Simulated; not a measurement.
# Sn, response to strain

Consider Sn (space group I4_1/amd, No. 141; a = 5.9495 Å, c = 3.2137 Å; relaxed with 0.1 eV smearing). Axes: x, y, z lie along a, b, c of the conventional cell.

Strains are applied to the cell and any free atomic positions relax; under biaxial strain the out-of-plane vector relaxes too.

All numbers come from PBE, scalar-relativistic without spin-orbit coupling.

Notes on the quantities. pressure: mean of the normal stresses, compression positive; energy relative to the base: free energy F.

```tsv
case	pressure	out-of-plane strain	energy relative to the base
base	0.0 GPa	–	0 meV/atom
biaxial strain −3.41 %, plane normal [001], relaxed out of plane	2.3 GPa	+3.25 %	+20 meV/atom
biaxial strain −2.06 %, plane normal [001], relaxed out of plane	1.3 GPa	+1.81 %	+7.2 meV/atom
biaxial strain −1.09 %, plane normal [001], relaxed out of plane	0.7 GPa	+0.80 %	+2.0 meV/atom
biaxial strain +0.74 %, plane normal [001], relaxed out of plane	-0.4 GPa	-0.69 %	+0.9 meV/atom
uniaxial strain ε_xx = −1.30 %	0.6 GPa	–	+0.9 meV/atom
```

A biaxial case was relaxed in a doubled cell and then solved in the primitive one. Stability against distortions was not tested.
